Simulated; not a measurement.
# C vacancy + C vacancy + Be interstitial (diamond host)

Level of theory: PBE, PAW (plane waves to 420 eV). A 2×2×2 supercell of 64 sites was used; the energies come from a 2×2×2 shifted sampling of its zone. Sites at the start: the C site; C 1.55 Å away; midway between the emptied sites. Energies of charged states are corrected for periodic images (point charge plus alignment at distant sites). Dielectric constants: PBE linear response of the host. Host gap at this level: 4.13 eV. Finite-size and sampling errors can reach tenths of an eV here. PBE underestimates the host's gap, which shifts levels and can delocalise carriers. Spin–orbit coupling is left out. Each state is the lowest found from its start.

Formation energies E_f are given with the Fermi level at the valence-band maximum. Chemical conditions: impurity bounded by its compound with the host (Δμ(C) = 0.14 eV, Δμ(Be) = -0.42 eV, bounded by Be2C (Fm-3m); only phases computed here count, gases as isolated molecules at 0 K). Reference phases: Be: hcp Be, C: graphite.

| charge | moment (μB) | point group | largest move off a lattice site (Å) | image correction with alignment (eV) | E_f, impurity bounded by its compound with the host (eV) | above the lowest spin state (eV) |
|---|---|---|---|---|---|---|
| +1* | quenched | – | 0.08 | – | – | 0.00 |
| 0 | not spin-polarised | D3d | 0.08 | 0.00 | 6.81 | 0.00 |
| 0 | 0.0 | D3d | 0.08 | 0.00 | 6.81 | 0.00 |
| −1† | fractional | – | 0.08 | 0.80 | – | 0.00 |
| −2† | fractional | – | 0.08 | 2.32 | – | 0.00 |
| −2† | not spin-polarised | – | 0.08 | 2.32 | – | 0.01 |

* At this level the carrier isn't localised at the defect: at charge +1 holes occupy the valence band. Such a state is shallow or no state of the defect, and this cell gives it no level.

† Not settled in this cell, so no level is given: charge −1: fractional moment, a level filled in part; charge −2: fractional moment, a level filled in part.

Point groups are those of the whole cell at tolerances of 0.03 and 0.1 Å ("near" where only the looser one holds); none is given for unsettled states.

Starting moments that weren't kept: charge +1 began with 1 μB and ended with 0.0; charge 0 began with 2 μB and ended with 0.0; charge −1 began with 1 μB and ended with 0.5; charge −2 began with 2 μB and ended with 0.5.

Flagged in the runs: a doubtful potential alignment.

All states together cost very roughly 24 core-minutes.
